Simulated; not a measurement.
The reference is BeSe in the zinc blende structure (space group F-43m, No. 216; a = 5.0816 Å).

Structures relaxed with LDA (PAW, no spin-orbit coupling).

Base:

Simulated powder pattern, Cu Kα1, λ = 1.54056 Å (kinematic, ideal powder, no thermal factors, no anomalous dispersion; the 14 strongest lines at most, above 2 %, up to 2θ = 90°):

| 2θ (°) | I/Imax (%) | hkl |
|---|---|---|
| 30.44 | 100 | (111) |
| 35.30 | 42 | (200) |
| 50.77 | 40 | (220) |
| 60.36 | 41 | (311) |
| 63.35 | 10 | (222) |
| 74.65 | 6.3 | (400) |
| 82.71 | 17 | (331) |
| 85.36 | 13 | (420) |

Modification: the cell is scaled by 1.0050 in all directions; the atoms relax in the strained cell.

After the change:

Simulated powder pattern, Cu Kα1, λ = 1.54056 Å (kinematic, ideal powder, no thermal factors, no anomalous dispersion; the 14 strongest lines at most, above 2 %, up to 2θ = 90°):

```tsv
2θ (°)	I/Imax (%)	hkl
30.29	100	(111)
35.11	42	(200)
50.50	40	(220)
60.03	41	(311)
63.00	10	(222)
74.21	6.4	(400)
82.21	17	(331)
84.83	13	(420)
```

The indices refer to the base's conventional cell; one index is shown for lines that coincide.

Stability against distortions was not tested.
